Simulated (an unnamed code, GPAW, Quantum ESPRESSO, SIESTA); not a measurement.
# Code comparison for Mg2Sn (Fm-3m, 3 atoms in the cell)

Self-consistent single point.

```
CELL_PARAMETERS angstrom
      0.00000     3.32878     3.32878
      3.32878     0.00000     3.32878
      3.32878     3.32878     0.00000
ATOMIC_POSITIONS crystal
  Mg 0.25000 0.25000 0.25000
  Mg 0.75000 0.75000 0.75000
  Sn 0.00000 0.00000 0.00000
```

All programs got the same cell, k-point mesh and kind of occupations (in the unnamed code's words: kpoints.mp_grid.grid = 6 6 6; scf.occupations.method = gaussian; scf.occupations.width = 0.272 eV); potentials, basis and cutoffs are each program's usual ones.

```tsv
code	model	pressure (GPa)	k-points	cutoff
GPAW	PBE, GPAW PAW datasets PBE (gpaw-data 1.0.1)	3.18	16	800 eV
unnamed code	PBE, PAW files	3.31	16	default
Quantum ESPRESSO	PBE, GBRV 1.5 ultrasoft (PBE) pseudopotentials	3.24	16	40 Ry
SIESTA	GGA PBE, numerical atomic orbitals DZP, PseudoDojo PBE standard norm-conserving potentials (rewritten from UPF to PSML)	5.35	132	grid 400 Ry
```

The spread over the programs that give each value: pressure within 2.17 GPa.

The starting cell comes from a database of computed structures (which also holds hypothetical and non-ambient phases and stackings), without a prior relaxation at this level. Its lattice was rescaled by a random factor within 2.5 % of one. On the unnamed code's run: In the base run, with a pressure of about 3 GPa the cell is away from its equilibrium volume at this level.

Task: Why do the programs differ, and what cannot be compared?

Result: Differences of this kind can come from the potentials, where these differ, and from what each basis and cutoff leave unconverged. The zero of total energies and Fermi levels follows the potentials and each program's conventions, so they are not compared here. SIESTA uses small atom-centred bases, whose incompleteness enters pressures, forces and empty levels differently from a plane-wave cutoff. The unnamed code's pressure is given at a fixed set of plane waves, as the other plane-wave codes print theirs. The programs reduce the same mesh by symmetry to different extents, which changes the work and not the result. In the pressure, SIESTA (by 2.11) lies more than 1 GPa from the median of the plane-wave programs.

Left out of this page: ABINIT (with a known weakness of the program); CP2K (unsound by tests on forces, stress, charge or solver warnings); Elk and FLEUR (not drawn, or without a comparable value).

The unnamed code is a first-principles code.

Keys are those of the unnamed code.
